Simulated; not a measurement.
Output of an unnamed-code run (abridged):

```
WARN dft: RAYON_NUM_THREADS=1 ignored (pool sized by the plan → 1); use --threads N
Pseudopotentials: kind: paw
Pseudopotential: In, paw, valence charge 13
Pseudopotential: Cd, paw, valence charge 20
Pseudopotential: S, paw, valence charge 6
Crystal: 14 atoms, lattice volume = 284.965 Å³
Basis set: ecut = 420 eV, 5601 PW (Γ), exchange–correlation on 100×100×100 points (8 copies of the dense FFT grid, shifted against one another)
Bands: 84, of which v1, the nominal top of the filled ones, is band 70 counted from 1 (69 counted from 0)
Symmetry: 48 space group operations
Space group: Fd-3m (ITA 227), of the structure as read, at distance tolerance 6.6e-5 Å
k-points: 16 of 216
Initial density: superposition of atomic densities (neutral atoms: chi_scale 0, normalization atom), corrected by the library's trained network
Initial wavefunctions: pseudopotential atomic-orbital guess
Eigensolver: davidson
Functional: x = pbe(κ = 0.804, μ = 0.2195149727645171), c = pbe(β = 0.06672455060314922)
SCF iter   1: F=—  HF=-46122.816864 eV  |F-HF|=—  |Δ(HF+E_count)|=         —  Δρ=7.17e-4  dr2=1.47e-3  ethr=1.77e-3  ⟨swp⟩=8.6  Hψ=5634  notcnv=0  defer=1
all-band conjugate gradients solve this SCF's bands
preconditioner: auto → Resta (q_TF=auto, 2.424 Å⁻¹)
SCF iter   2: F=—  HF=-46122.815584 eV  |F-HF|=—  |Δ(HF+E_count)|=   1.28e-3  Δρ=4.71e-4  dr2=6.39e-4  ethr=1.05e-6  ⟨swp⟩=3.1  Hψ=2913  notcnv=0  defer=1
SCF iter   3: F=—  HF=-46122.816003 eV  |F-HF|=—  |Δ(HF+E_count)|=   4.19e-4  Δρ=1.74e-4  dr2=8.70e-5  ethr=4.57e-7  ⟨swp⟩=2.0  Hψ=2275  notcnv=0  defer=1
SCF iter   4: F=—  HF=-46122.815918 eV  |F-HF|=—  |Δ(HF+E_count)|=   8.49e-5  Δρ=6.68e-5  dr2=1.68e-5  ethr=6.21e-8  ⟨swp⟩=2.2  Hψ=2122  notcnv=0  defer=1
SCF iter   5: F=—  HF=-46122.815920 eV  |F-HF|=—  |Δ(HF+E_count)|=   2.01e-6  Δρ=1.78e-5  dr2=1.19e-6  ethr=1.20e-8  ⟨swp⟩=2.0  Hψ=2222  notcnv=0  defer=1
SCF iter   6: F=—  HF=-46122.815921 eV  |F-HF|=—  |Δ(HF+E_count)|=   1.21e-6  Δρ=8.11e-6  dr2=3.09e-7  ethr=8.46e-10  ⟨swp⟩=2.1  Hψ=2364  notcnv=0  defer=1
SCF iter   7: F=-46122.815922 eV  HF=-46122.815922 eV  |F-HF|=1.80e-8  |Δ(HF+E_count)|=   1.59e-7  Δρ=2.37e-6  dr2=2.29e-8  ethr=7.14e-11  ⟨swp⟩=9.8  Hψ=5533  notcnv=0
SCF 1 converged in 7 iterations: F = -46122.815922 eV  dr2 = 2.29e-8
SCF converged after 7 iterations
Free energy (F): -46122.815922 eV
Harris-Foulkes:  -46122.815922 eV  (|F-HF|=1.80e-8)
Internal energy: -46122.815911 eV  (E = F + TS)
E sigma→0 (E₀):  -46122.815916 eV
Entropy (-TS):   -0.000011 eV (-0.001 meV/atom)
Fermi energy:    9.721624 eV
--- Per-component energies (eV) ---
  E_band       = -980.318115
  E_kinetic    = 2877.158317
  E_local      = -13337.305494  (includes V_loc(G=0)·N_el)
  E_nonlocal   = 1776.520477
  E_hartree    = 5807.741262
  E_xc         = -2002.643439
  E_vxc        = -1556.049694  (∫ρ·V_xc dr)
  E_paw        = -29604.984111  (= ΣΔE_a)
  E_vpaw       = -2356.116406  (= ΣTr[D̂ρ^β])
  E_aug_tail   = 0.000147  (compensation charges beyond the density's cutoff)
  E_ewald      = -11639.303070
  E_smearing   = -0.000011  (= −TS)
  E_closure    = 0.000000  (closes the sum)
  Σ components = -46122.815922   (vs F -46122.815922, Δ=0.00e0)
--- Forces (eV/Å), atoms counted from 1 ---
  atom   1  In     0.00000000     0.00000000     0.00000000
  atom   2  In     0.00000000     0.00000000     0.00000000
  atom   3  In     0.00000000    -0.00000000     0.00000000
  atom   4  In     0.00000000    -0.00000000    -0.00000000
  atom   5  Cd    -0.00000000    -0.00000000    -0.00000000
  atom   6  Cd    -0.00000000     0.00000000     0.00000000
  atom   7  S      0.97456051     0.97456051     0.97456051
  atom   8  S      0.97456051    -0.97456051    -0.97456051
  atom   9  S     -0.97456051     0.97456051    -0.97456051
  atom  10  S     -0.97456051    -0.97456051     0.97456051
  atom  11  S     -0.97456051    -0.97456051    -0.97456051
  atom  12  S     -0.97456051     0.97456051     0.97456051
  atom  13  S      0.97456051    -0.97456051     0.97456051
  atom  14  S      0.97456051     0.97456051    -0.97456051
  max |Σ_I F_I| component: 1.44e-15 eV/Å
--- Stress (GPa, compression-positive) ---
       16.847718       0.000000       0.000000
        0.000000      16.847718      -0.000000
       -0.000000       0.000000      16.847718
  P = ⅓ Tr σ = 16.8477 GPa (168.477 kbar)
  The stress holds the Pulay correction. Without it, at fixed plane waves, as pw.x and ABINIT print it: P = 16.7973 GPa
--- Band table (eV; the first three rows and the last of 16) ---
  k-point 0: bands = ["-92.9746", "-92.9746", "-54.0470", "-54.0470", "-54.0470", "-54.0470", "-54.0470", "-54.0470", "-6.0150", "-6.0150", "-6.0150", "-5.7126", "-5.2987", "-5.2987", "-5.1943", "-5.1943", "-5.1943", "-5.0731", "-5.0731", "-5.0731", [...]
  k-point 1: bands = ["-92.9746", "-92.9746", "-54.0470", "-54.0470", "-54.0470", "-54.0470", "-54.0470", "-54.0470", "-6.0123", "-5.9812", "-5.9812", "-5.6664", "-5.3309", "-5.3309", "-5.2305", "-5.2305", "-5.1944", "-5.0770", "-5.0685", "-5.0685", [...]
  k-point 2: bands = ["-92.9746", "-92.9746", "-54.0470", "-54.0470", "-54.0470", "-54.0470", "-54.0470", "-54.0470", "-6.0085", "-5.8877", "-5.8877", "-5.5499", "-5.4733", "-5.4733", "-5.2477", "-5.2477", "-5.1947", "-5.1033", "-5.0596", "-5.0596", [...]
  k-point 15: bands = ["-92.9746", "-92.9746", "-54.0470", "-54.0470", "-54.0470", "-54.0470", "-54.0470", "-54.0470", "-5.8481", "-5.8481", "-5.7196", "-5.7196", "-5.5168", "-5.5168", "-5.2732", "-5.2732", "-5.2217", "-5.2217", "-5.0613", [...]
```

The structure:

```xyz
14
Lattice="0.0000 5.2230 5.2230 5.2230 0.0000 5.2230 5.2230 5.2230 0.0000" Properties=species:S:1:pos:R:3 pbc="T T T"
In     1.3058     1.3058     1.3058
In     1.3058     3.9173     3.9173
In     3.9173     1.3058     3.9173
In     3.9173     3.9173     1.3058
Cd     7.8345     7.8345     7.8345
Cd     5.2230     5.2230     5.2230
S      3.7877     3.7877     3.7877
S      3.7877     6.6583     6.6583
S      6.6583     3.7877     6.6583
S      6.6583     6.6583     3.7877
S      9.2698     9.2698     9.2698
S      9.2698     6.3992     6.3992
S      6.3992     9.2698     6.3992
S      6.3992     6.3992     9.2698
```

Problem. Reconstruct the input of this run.

Solution. Other spellings and defaults could give the same log, and not every line can be read from it. The input that was run (DFT, PBE, plane waves, default PAW files):

Unnamed-code input:
```yaml
crystal:
  lattice:
    - [0.000000, 5.223007, 5.223007]
    - [5.223007, 0.000000, 5.223007]
    - [5.223007, 5.223007, 0.000000]
  atoms:
    - { symbol: In, position: [0.125000, 0.125000, 0.125000] }
    - { symbol: In, position: [0.625000, 0.125000, 0.125000] }
    - { symbol: In, position: [0.125000, 0.625000, 0.125000] }
    - { symbol: In, position: [0.125000, 0.125000, 0.625000] }
    - { symbol: Cd, position: [0.750000, 0.750000, 0.750000] }
    - { symbol: Cd, position: [0.500000, 0.500000, 0.500000] }
    - { symbol: S, position: [0.362600, 0.362600, 0.362600] }
    - { symbol: S, position: [0.912200, 0.362600, 0.362600] }
    - { symbol: S, position: [0.362600, 0.912200, 0.362600] }
    - { symbol: S, position: [0.362600, 0.362600, 0.912200] }
    - { symbol: S, position: [0.887400, 0.887400, 0.887400] }
    - { symbol: S, position: [0.337800, 0.887400, 0.887400] }
    - { symbol: S, position: [0.887400, 0.337800, 0.887400] }
    - { symbol: S, position: [0.887400, 0.887400, 0.337800] }
basis:
  ecutwfc: 420.0
kpoints:
  mp_grid: { grid: [6, 6, 6] }
hamiltonian:
  xc: pbe
  pseudopotentials: { kind: paw }
scf:
  occupations: { method: fermi_dirac, width: 0.1 }
output:
  forces: true
  eigenvalues: true
  stress: true
```

The starting cell was generated: these elements placed on a structure prototype, without a prior relaxation; it need not be a known phase or ordering of this composition. Its lattice was rescaled by a random factor within 2.5 % of one. With a pressure of about 17 GPa the cell is away from its equilibrium volume at this level. Forces in this geometry exceed 1 eV/Å. The unnamed code's pressure includes its estimate of the finite-basis (Pulay) stress.

The unnamed code is a first-principles code.
